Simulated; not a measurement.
# Thickness series in Mg2Ge

Start from Mg2Ge in the anti-fluorite structure (space group Fm-3m, No. 225; a = 6.421 Å). Axes: x, y, z lie along the cube axes.

Free-standing slabs (3 atom(s) a layer) normal to [111] with 15 Å of vacuum; in-plane cell held at bulk.

Level of theory: PBE (PAW, no spin-orbit coupling).

Candidates:
(a) 2 layers
(b) 4 layers
(c) 3 layers
(d) 1 layer

Before the change:

| Item | Value |
|---|---|
| Band gap | 0.17 eV |

### Question
Order them by band gap, highest first.

### Answer
(a) 2 layers (0.69 eV), (d) 1 layer (0.61 eV), (c) 3 layers (0.53 eV), (b) 4 layers (0.43 eV)

Whether these cells are dynamically stable was not tested. The zero or small gap of Mg2Ge can change with the level of theory.
